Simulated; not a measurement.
Starting geometry of a relaxation of a model of amorphous In$_{9}$Ga$_{9}$Zn$_{9}$O$_{38}$Zr, as a machine-learned potential (CHGNet) left it. It is a model cell: composition and starting density were chosen by hand, and all elements were melted together.

```yaml
crystal:
  lattice:
    - [9.41104, 0.00000, 0.00000]
    - [0.00000, 9.41104, 0.00000]
    - [0.00000, 0.00000, 9.41104]
  atoms:
    - { symbol: In, position: [0.51490, 0.18342, 0.54427] }
    - { symbol: In, position: [0.53831, 0.97167, 0.85934] }
    - { symbol: In, position: [0.82986, 0.14313, 0.31254] }
    - { symbol: In, position: [0.85483, 0.80146, 0.10483] }
    - { symbol: In, position: [0.97097, 0.78578, 0.43059] }
    - { symbol: In, position: [0.19966, 0.00335, 0.91390] }
    - { symbol: In, position: [0.25877, 0.90763, 0.55565] }
    - { symbol: In, position: [0.48679, 0.14428, 0.17553] }
    - { symbol: In, position: [0.29622, 0.33790, 0.76458] }
    - { symbol: Ga, position: [0.97217, 0.47597, 0.32645] }
    - { symbol: Ga, position: [0.65446, 0.28766, 0.83103] }
    - { symbol: Ga, position: [0.85999, 0.09448, 0.94786] }
    - { symbol: Ga, position: [0.42596, 0.69355, 0.73336] }
    - { symbol: Ga, position: [0.70148, 0.63227, 0.85832] }
    - { symbol: Ga, position: [0.14771, 0.65979, 0.10812] }
    - { symbol: Ga, position: [0.92060, 0.84954, 0.74751] }
    - { symbol: Ga, position: [0.19166, 0.26991, 0.45699] }
    - { symbol: Ga, position: [0.23504, 0.33998, 0.13079] }
    - { symbol: Zn, position: [0.93061, 0.24086, 0.65735] }
    - { symbol: Zn, position: [0.39458, 0.54782, 0.40675] }
    - { symbol: Zn, position: [0.37901, 0.84063, 0.21712] }
    - { symbol: Zn, position: [0.70282, 0.49689, 0.54468] }
    - { symbol: Zn, position: [0.90399, 0.43856, 0.01453] }
    - { symbol: Zn, position: [0.03385, 0.56383, 0.67465] }
    - { symbol: Zn, position: [0.64910, 0.46807, 0.21035] }
    - { symbol: Zn, position: [0.43723, 0.54921, 0.00103] }
    - { symbol: Zn, position: [0.12312, 0.03132, 0.21943] }
    - { symbol: O, position: [0.33348, 0.64927, 0.17408] }
    - { symbol: O, position: [0.65195, 0.13854, 0.98911] }
    - { symbol: O, position: [0.31549, 0.55522, 0.82056] }
    - { symbol: O, position: [0.99420, 0.66002, 0.24062] }
    - { symbol: O, position: [0.32913, 0.88305, 0.77353] }
    - { symbol: O, position: [0.76131, 0.60113, 0.06377] }
    - { symbol: O, position: [0.62131, 0.21499, 0.34113] }
    - { symbol: O, position: [0.22112, 0.22635, 0.95408] }
    - { symbol: O, position: [0.53629, 0.74310, 0.90713] }
    - { symbol: O, position: [0.47865, 0.20119, 0.77570] }
    - { symbol: O, position: [0.44299, 0.37798, 0.13886] }
    - { symbol: O, position: [0.60047, 0.46215, 0.88760] }
    - { symbol: O, position: [0.28479, 0.12312, 0.55899] }
    - { symbol: O, position: [0.71486, 0.30139, 0.62721] }
    - { symbol: O, position: [0.56581, 0.97327, 0.62326] }
    - { symbol: O, position: [0.84487, 0.36810, 0.22105] }
    - { symbol: O, position: [0.79781, 0.89135, 0.30546] }
    - { symbol: O, position: [0.39628, 0.72739, 0.52982] }
    - { symbol: O, position: [0.16124, 0.42303, 0.32482] }
    - { symbol: O, position: [0.82025, 0.86733, 0.57495] }
    - { symbol: O, position: [0.86265, 0.28376, 0.87380] }
    - { symbol: O, position: [0.94525, 0.08201, 0.12713] }
    - { symbol: O, position: [0.78692, 0.90453, 0.90903] }
    - { symbol: O, position: [0.10094, 0.36919, 0.65411] }
    - { symbol: O, position: [0.08356, 0.77220, 0.63291] }
    - { symbol: O, position: [0.89824, 0.65348, 0.81377] }
    - { symbol: O, position: [0.37331, 0.37365, 0.52167] }
    - { symbol: O, position: [0.60376, 0.59053, 0.37496] }
    - { symbol: O, position: [0.08776, 0.83463, 0.03473] }
    - { symbol: O, position: [0.99332, 0.18704, 0.45737] }
    - { symbol: O, position: [0.00147, 0.03538, 0.79716] }
    - { symbol: O, position: [0.16865, 0.87904, 0.34767] }
    - { symbol: O, position: [0.90519, 0.55634, 0.49348] }
    - { symbol: O, position: [0.10969, 0.47675, 0.04314] }
    - { symbol: O, position: [0.26246, 0.17975, 0.25574] }
    - { symbol: O, position: [0.50456, 0.94160, 0.33610] }
    - { symbol: O, position: [0.39129, 0.98074, 0.05098] }
    - { symbol: O, position: [0.62485, 0.65591, 0.66037] }
    - { symbol: Zr, position: [0.62171, 0.82127, 0.47902] }
```

Calculation: PBE, scalar-relativistic without spin-orbit coupling (plane waves to 420 eV, PAW). Sampling: the zone centre alone; Fermi-Dirac width 0.02 eV; no spin polarisation. The cell may change its shape at fixed volume.

Cut-offs for bonds: In-In 3.12 Å, In-Ga 2.90 Å, In-Zn 2.90 Å, In-O 2.68 Å, In-Zr 3.27 Å, Ga-Ga 2.68 Å, Ga-Zn 2.68 Å, Ga-O 2.44 Å, Ga-Zr 3.05 Å, Zn-Zn 2.68 Å, Zn-O 2.34 Å, Zn-Zr 3.05 Å, O-O 1.58 Å, O-Zr 2.65 Å, Zr-Zr 3.41 Å. Two cations that share two anions don't count as bonded, nor two that share one unless they lie closer than In-In 3.04 Å, In-Ga 2.82 Å, In-Zn 2.82 Å, In-Zr 3.18 Å, Ga-Ga 2.61 Å, Ga-Zn 2.61 Å, Ga-Zr 2.96 Å, Zn-Zn 2.61 Å, Zn-Zr 2.96 Å, Zr-Zr 3.32 Å.

**Question.** What does the relaxation do?

**Answer.** The energy falls by 15 meV/atom in 25 steps, and the largest force component goes from 0.31 to 0.027 eV/Å. Self-consistency was reached. Stress components of up to 1.4 GPa stay. Mean coordination at one set of cut-offs (metal atoms count anions alone where O, N, F or Cl are present): In 5.56 to 5.56, Ga 4.89 to 5.00, Zn 3.78 to 4.00, O 3.55 to 3.63, Zr 7.00 to 7.00.

**Question.** Which 6 atoms move most, and how (Å, apart from the cell's own change and a common shift)?

**Answer.** 
```
atom     dx     dy     dz
----  -----  -----  -----
Zn21   0.69  -0.24  -0.76
O29    0.41  -0.05  -0.42
Zn25   0.44   0.39  -0.01
O39    0.27   0.03   0.50
Zn19  -0.12   0.51  -0.21
O38   -0.39  -0.28  -0.25
```
